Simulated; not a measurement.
Given:

```xyz
2
Lattice="0.1228 3.2638 3.2638 3.2638 0.1228 3.2638 3.2638 3.2638 0.1228" Properties=species:S:1:pos:R:3 pbc="T T T"
Sn     0.0000     0.0000     0.0000
Te     3.3252     3.3252     3.3252
```

Computed with r2SCAN with spin-orbit coupling, rigid bands (plane waves, PAW). Condition of this run: uniaxial stress along [111] of -2 GPa (compression positive) (the target of the relaxation). How the cell was made: cell and atoms relaxed with r2SCAN, then loaded as said. The atoms stay on centrosymmetric sites (R-3m), so a ferroelectric shift of Sn against Te is left out.

Q: Is this a good metal at this level?

A: No. No gap is resolved, and few carriers conduct, as in a semimetal or a zero-gap semiconductor. N(E_F) = 0.066 states/eV a cell at 300 K and the Drude plasma energy along each Cartesian axis is 0.87 eV, several times under that of a simple or noble metal.
